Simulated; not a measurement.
# Defect calculation: B on the Si site + B interstitial started as a split pair with B in silicon

All values below come from PBE, PAW (plane waves to 420 eV). A 2×2×2 supercell of 64 sites was used; the energies come from a 2×2×2 shifted sampling of its zone. Sites at the start: the Si site; sharing that site along <110>. Finite-size correction: monopole term and site-potential alignment. Dielectric constants: PBE linear response of the host. Host gap at this level: 0.61 eV. A cell of this size leaves errors of a few tenths of an eV. PBE underestimates the host's gap, which shifts levels and can delocalise carriers. Spin–orbit coupling is left out. Each state is the lowest found from its start. The neutral pair turned as it relaxed: its B–B axis ends along a cube axis of the crystal, not along the starting direction, and its formation energy is that of the turned pair.

Formation energies E_f are given with the Fermi level at the valence-band maximum. Chemical conditions: host crystal and elements as references (Δμ(Si) = 0.00 eV, Δμ(B) = 0.00 eV; B taken from its element, since no compound that bounds it was computed at this level; only phases computed here count, gases as isolated molecules at 0 K). Reference phases: B: alpha boron, Si: silicon.

```csv
charge,moment (μB),point group,largest move off a lattice site (Å),image correction with alignment (eV),"E_f, host crystal and elements as references (eV)"
+1†,quenched,–,0.78,0.06,–
0,not spin-polarised,D2d,0.78,0.00,2.48
−1†,0.9,–,0.78,0.13,–
```

† Not settled in this cell, so no level is given: charge +1: a level filled in part, carriers not clearly localised, level within 0.1 eV of a band edge or past it; charge −1: a level filled in part, carriers not clearly localised, level within 0.1 eV of a band edge or past it.

Point groups are those of the whole cell at tolerances of 0.03 and 0.1 Å ("near" where only the looser one holds); none is given for unsettled states.

Starting moments that weren't kept: charge +1 began with 1 μB and ended with 0.0.
